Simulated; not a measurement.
## Input and output of a self-consistent single point for ZnCo (P-6m2, 2 atoms in the cell) (unnamed code)

Method of the run: LDA (PW92), default PAW files made with PBE (plane waves; the unnamed code).

The input file:

Unnamed-code input:
```yaml
# ZnCo
crystal:
  lattice:
    - [2.62025600, 0.00000000, 0.00000000]
    - [-1.31012800, 2.26920900, 0.00000000]
    - [0.00000000, 0.00000000, 4.19253800]
  atoms:
    - { symbol: Zn, position_ang: [1.31012931, 0.75640224, 0.00000000] }
    - { symbol: Co, position_ang: [0.00000000, 0.00000000, 2.09626900], spin: 3.0 }
basis:
  ecutwfc: 420.0
kpoints:
  mp_grid:
    grid: [14, 14, 8]
hamiltonian:
  xc: lda
  pseudopotentials:
    kind: paw
magnetization:
  spin_polarized: true
scf:
  occupations:
    method: gaussian
    width: 0.1
output:
  forces: true
  eigenvalues: true
  stress: true
```

The program printed (abridged):

```
WARN the atoms were moved onto the symmetric positions of the space group found under crystal.symmetry.tolerance 1.0e-5 (fractional …
WARN dft: RAYON_NUM_THREADS=1 ignored (pool sized by the plan → 1); use --threads N
Pseudopotentials: kind: paw
Pseudopotential: Zn, paw, valence charge 12
Pseudopotential: Co, paw, valence charge 17
Crystal: 2 atoms, lattice volume = 24.928 Å³
Basis set: ecut = 420 eV, 513 PW (Γ)
Bands: 20, of which v1, the nominal top of the filled ones, is band 15 counted from 1 (14 counted from 0)
Symmetry: 12 space group operations
Space group: P-6m2 (ITA 187), of the structure as read, at distance tolerance 2.9e-5 Å
Magnetic group: BNS 187.209 (UNI 1439), of the structure as read, at distance tolerance 2.9e-5 Å
k-points: 120 of 1568 (time reversal used)
PAW frozen core: Zn, regenerated for the run's functional, and the local potential with it
PAW frozen core: Co, regenerated for the run's functional, and the local potential with it
Initial density: superposition of atomic densities (chi_scale 0.1, normalization cell)
Starting moments: Σ|m| = 3 μB on 1 of 2 sites
Initial wavefunctions: pseudopotential atomic-orbital guess
Eigensolver: davidson
Functional: x = slater, c = lda
SCF iter   1: F=—  HF=-8308.803172 eV  |F-HF|=—  |Δ(HF+E_count)|=         —  Δρ=1.28e-1 (↑1.28e-1 ↓1.04e-1)  dr2=2.15e0  dr2_m=2.67e0  M=1.556 μB ∫|m|=1.684 μB  β_m=0.30  ethr=3.10e-3  ⟨swp⟩=5.2  Hψ=20045  notcnv=0
Mixer restart at iter 1: flushing history
all-band conjugate gradients solve this SCF's bands
preconditioner: auto → none
SCF iter   2: F=—  HF=-8308.601869 eV  |F-HF|=—  |Δ(HF+E_count)|=   2.01e-1  Δρ=8.90e-2 (↑8.02e-2 ↓8.90e-2)  dr2=1.08e0  dr2_m=1.55e0  M=1.480 μB ∫|m|=1.617 μB  β_m=0.61  ethr=3.10e-3  ⟨swp⟩=2.0  Hψ=9860  notcnv=0  defer=179
SCF iter   3: F=—  HF=-8309.639133 eV  |F-HF|=—  |Δ(HF+E_count)|=    1.04e0  Δρ=8.74e-2 (↑8.74e-2 ↓6.26e-2)  dr2=3.68e0  dr2_m=4.10e-2  M=1.443 μB ∫|m|=1.610 μB  β_m=0.47  ethr=3.10e-3  ⟨swp⟩=3.2  Hψ=11591  notcnv=0  defer=180
SCF iter   4: F=—  HF=-8308.938514 eV  |F-HF|=—  |Δ(HF+E_count)|=   7.01e-1  Δρ=4.01e-2 (↑1.90e-2 ↓4.01e-2)  dr2=6.98e-1  dr2_m=3.53e-2  M=1.289 μB ∫|m|=1.461 μB  β_m=0.36  ethr=3.10e-3  ⟨swp⟩=2.9  Hψ=11889  notcnv=0  defer=180
SCF iter   5: F=—  HF=-8308.852786 eV  |F-HF|=—  |Δ(HF+E_count)|=   8.57e-2  Δρ=7.09e-3 (↑2.74e-3 ↓7.09e-3)  dr2=1.74e-2  dr2_m=2.01e-3  M=1.296 μB ∫|m|=1.478 μB  β_m=0.68  ethr=2.41e-3  ⟨swp⟩=2.0  Hψ=7765  notcnv=0  defer=189
SCF iter   6: F=—  HF=-8308.857752 eV  |F-HF|=—  |Δ(HF+E_count)|=   4.97e-3  Δρ=2.23e-3 (↑2.17e-3 ↓2.23e-3)  dr2=2.94e-3  dr2_m=1.14e-5  M=1.292 μB ∫|m|=1.476 μB  β_m=0.84  ethr=5.99e-5  ⟨swp⟩=2.0  Hψ=10030  notcnv=0  defer=190
SCF iter   7: F=—  HF=-8308.857808 eV  |F-HF|=—  |Δ(HF+E_count)|=   5.68e-5  Δρ=1.37e-3 (↑1.37e-3 ↓8.98e-4)  dr2=6.64e-4  dr2_m=1.39e-5  M=1.291 μB ∫|m|=1.474 μB  β_m=0.77  ethr=1.01e-5  ⟨swp⟩=2.0  Hψ=7213  notcnv=0  defer=188
SCF iter   8: F=—  HF=-8308.857587 eV  |F-HF|=—  |Δ(HF+E_count)|=   2.21e-4  Δρ=2.47e-4 (↑2.02e-4 ↓2.47e-4)  dr2=4.45e-5  dr2_m=5.97e-6  M=1.292 μB ∫|m|=1.474 μB  β_m=0.67  ethr=2.29e-6  ⟨swp⟩=2.1  Hψ=6883  notcnv=0  defer=188
SCF iter   9: F=—  HF=-8308.857579 eV  |F-HF|=—  |Δ(HF+E_count)|=   8.26e-6  Δρ=4.90e-5 (↑2.53e-5 ↓4.90e-5)  dr2=1.00e-6  dr2_m=7.86e-8  M=1.292 μB ∫|m|=1.473 μB  β_m=0.84  ethr=1.54e-7  ⟨swp⟩=2.4  Hψ=6922  notcnv=0  defer=187
SCF iter  10: F=—  HF=-8308.857580 eV  |F-HF|=—  |Δ(HF+E_count)|=   6.71e-7  Δρ=1.79e-5 (↑7.10e-6 ↓1.79e-5)  dr2=1.09e-7  dr2_m=8.65e-9  M=1.292 μB ∫|m|=1.473 μB  β_m=0.81  ethr=3.45e-9  ⟨swp⟩=2.3  Hψ=7529  notcnv=0  defer=187
SCF iter  11: F=—  HF=-8308.857580 eV  |F-HF|=—  |Δ(HF+E_count)|=   4.00e-9  Δρ=5.04e-6 (↑3.87e-6 ↓5.04e-6)  dr2=1.57e-8  dr2_m=1.88e-10  M=1.292 μB ∫|m|=1.473 μB  β_m=0.77  ethr=3.76e-10  ⟨swp⟩=2.5  Hψ=7572  notcnv=0  defer=187
SCF iter  12: F=-8308.857580 eV  HF=-8308.857580 eV  |F-HF|=8.62e-10  |Δ(HF+E_count)|=   1.61e-9  Δρ=1.46e-6 (↑7.76e-7 ↓1.46e-6)  dr2=9.83e-10  dr2_m=3.50e-11  M=1.292 μB ∫|m|=1.473 μB  ethr=5.43e-11  ⟨swp⟩=5.8  Hψ=18754  notcnv=0
SCF 1 converged in 12 iterations: F = -8308.857580 eV  dr2 = 9.83e-10
SCF converged after 12 iterations
Magnetization: 1.2917 μB (15.1459 up, 13.8541 down)
Absolute magnetization: 1.4741 μB (∫|ρ↑−ρ↓|, with the PAW one-centre terms)
Spin contamination: 0.0361 ħ² per cell (⟨S²⟩ above its minimum at these occupations)
Per-site moments (μB) at R_I (Å): [(-0.026746265512385466, 1.0663683470562828), (1.37590309450491, 1.0663683470562828)]
Free energy (F): -8308.857580 eV
Harris-Foulkes:  -8308.857580 eV  (|F-HF|=8.62e-10)
Internal energy: -8308.846671 eV  (E = F + TS)
E sigma→0 (E₀):  -8308.852125 eV
Entropy (-TS):   -0.010909 eV (-5.454 meV/atom)
Fermi energy:    14.272004 eV
--- Per-component energies (eV) ---
  E_band       = -219.553087
  E_kinetic    = 584.098485
  E_local      = -4571.939727  (includes V_loc(G=0)·N_el)
  E_nonlocal   = 1074.408478
  E_hartree    = 1917.001607
  E_xc         = -293.296815
  E_vxc        = -258.223565  (∫ρ·V_xc dr)
  E_paw        = -3205.644028  (= ΣΔE_a)
  E_vpaw       = -881.897549  (= ΣTr[D̂ρ^β])
  E_aug_tail   = -0.000335  (compensation charges beyond the density's cutoff)
  E_ewald      = -3815.449728
  E_core_change = 1.975392  (= ΣΔE_core)
  E_smearing   = -0.010909  (= −TS)
  E_closure    = -0.000000  (closes the sum)
  Σ components = -8308.857580   (vs F -8308.857580, Δ=0.00e0)
--- Forces (eV/Å), atoms counted from 1 ---
  atom   1  Zn    -0.00000000     0.00000000     0.00000000
  atom   2  Co     0.00000000    -0.00000000    -0.00000000
  max |Σ_I F_I| component: 9.25e-17 eV/Å
--- Stress (GPa, compression-positive) ---
      -15.713255       0.000000       0.000000
        0.000000     -15.713255      -0.000000
        0.000000      -0.000000     -16.487116
  P = ⅓ Tr σ = -15.9712 GPa (-159.712 kbar)
  The stress holds the Pulay correction. Without it, at fixed plane waves, as pw.x and ABINIT print it: P = -16.1276 GPa
--- Band table (eV; the first three rows and the last of 240) ---
  k-point 0 ↑: bands = ["-80.4545", "-44.0812", "-44.0812", "-44.0632", "4.1866", "6.3895", "6.8722", "6.8722", "7.4209", "7.4209", "10.8651", "12.2921", "12.2921", "12.7666", "13.1585", "13.1585", "17.4038", "33.1922", "33.1922", "34.0220"]
  k-point 1 ↑: bands = ["-80.4545", "-44.0812", "-44.0812", "-44.0633", "4.3074", "6.4135", "6.8704", "6.8704", "7.4203", "7.4203", "10.5640", "12.2979", "12.2979", "12.3383", "13.1564", "13.1564", "18.3735", "33.2901", "33.2901", "34.0437"]
  k-point 2 ↑: bands = ["-80.4545", "-44.0812", "-44.0812", "-44.0634", "4.6398", "6.5030", "6.8660", "6.8660", "7.4186", "7.4186", "9.5968", "11.9164", "12.3124", "12.3124", "13.1509", "13.1509", "20.4907", "32.2630", "33.5424", "33.5424"]
  k-point 119 ↓: bands = ["-78.8545", "-42.6260", "-42.6029", "-42.5898", "6.6995", "6.7217", "6.8862", "6.9896", "7.1968", "12.2149", "12.5131", "12.7223", "13.1337", "14.0757", "15.6710", "18.1290", "18.5529", "19.5014", "20.3363", "21.9067"]
```

The run converged in 12 iterations.

The starting cell comes from a database of computed structures (which also holds hypothetical and non-ambient phases and stackings), without a prior relaxation at this level. Its lattice was rescaled by up to half a per cent. With one magnetic atom in the cell only a parallel order is possible. With a pressure of about -16 GPa the cell is away from its equilibrium volume at this level. The unnamed code's pressure includes its estimate of the finite-basis (Pulay) stress.
